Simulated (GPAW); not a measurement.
**Cost against accuracy: ecut for HgS (F-43m, 2 atoms in the cell)**

```xyz
2
Lattice="0.0000 3.0246 3.0246 3.0246 0.0000 3.0246 3.0246 3.0246 0.0000" Properties=species:S:1:pos:R:3 pbc="T T T"
Hg     0.0000     0.0000     0.0000
S      1.5123     1.5123     1.5123
```

Computed with PBE, GPAW PAW datasets PBE (gpaw-data 1.0.1) (plane waves; GPAW 25.7.0).

Base settings: mode = pw; ecut = 550 eV; xc = PBE; kpts = 12 12 12; mesh shift (steps) = 0 0 0; occupations.name = methfessel-paxton; occupations.width = 0.05 eV; occupations.order = 1; nbands = -8; symmetry.symmorphic = false.

Misses are taken against the tightest run, 1100 eV, which need not be fully converged itself. The energy is the free energy per atom.

The count of work is k-points × plane waves × bands × iterations; it is no time, and leaves out set-up, grids and terms that scale otherwise. Core times come from one kind of shared machine and are given to one figure; runs under 30 s give none.

The starting cell comes from a database of computed structures (which also holds hypothetical and non-ambient phases and stackings), without a prior relaxation at this level. Its lattice was rescaled by a random factor within 2.5 % of one. The run gives no clean gap (levels at the Fermi energy touch, overlap or are partly filled at this smearing), which alone does not show that the compound is a metal.

The runs (ecut): 220 eV | 275 eV | 330 eV | 385 eV | 440 eV | 495 eV | 550 eV | 630 eV | 715 eV | 825 eV | 960 eV | 1100 eV.

Which is the coarsest setting among those run that, with all tighter ones, holds the energy within 10 meV/atom of the reference, and what does it save?

495 eV, off by 7.2 meV/atom; it needs 0.26 of the reference's count of work and about 0.3 of the reference's time.

Which is the coarsest setting among those run that, with all tighter ones, holds the energy within 0.5 meV/atom of the reference, and what does it save?

960 eV, off by 0.24 meV/atom; its saving against the reference is no more than about a factor of 2 in the count of work.

For at most 0.3 times the reference's count of work, which run misses the energy least?

495 eV, with a miss of 7.2 meV/atom at a count of 0.26.

What does the step from 275 eV to 550 eV buy?

It takes the miss in the energy from 520 to 5.0 meV/atom, for 3.6 times the count of work and roughly 3 times the time.

| ecut | energy less reference (meV/atom) | pressure less reference (GPa) | count of work / reference | core time / reference (rough) |
|---|---|---|---|---|
| 220 eV | 933.77 | -5.07 | 0.046 | – |
| 275 eV | 521.67 | -8.38 | 0.098 | 0.2 |
| 330 eV | 188.71 | -5.06 | 0.13 | 0.2 |
| 385 eV | 53.60 | -1.82 | 0.21 | – |
| 440 eV | 15.51 | -0.50 | 0.26 | 0.4 |
| 495 eV | 7.18 | -0.07 | 0.26 | 0.3 |
| 550 eV | 4.95 | 0.00 | 0.35 | 0.5 |
| 630 eV | 3.19 | 0.04 | 0.38 | 0.4 |
| 715 eV | 1.86 | 0.01 | 0.52 | 0.6 |
| 825 eV | 0.84 | 0.02 | 0.65 | 0.4 |
| 960 eV | 0.24 | 0.04 | 0.85 | 0.5 |
| 1100 eV | 0.00 | 0.00 | 1.0 | 1 |
